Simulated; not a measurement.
AlN (zinc blende; a metastable form), cell Al32N32, begun in the crystal structure [in the run: it stayed crystalline; mean temperature 2425 K (target 2340 K)]; MD at a mean temperature of 2425 K and a mean pressure of 0.1 GPa, 2.3 ps sampled (in preparation the cell's shape was held), k-points: Γ only, no spin polarisation or spin-orbit coupling.

Prepared at the same level. On the run's last frame a denser k-mesh moved the forces by 0.031 eV/Å rms, the static pressure by 0.24 GPa and the free energy by -15 meV/atom, which is about how far such values are converged. Warnings of the run: stress scf threshold loose, symmetry auto disabled.

Question: What is the computed N-Al-N angle; first peak of g(Al-N) (PBE)?

Answer: 
| Item | Value |
|---|---|
| N-Al-N angle | mean 109°, spread 8°, most frequent near 110° |
| first peak of g(Al-N) | 1.90 Å, height 5.6 |
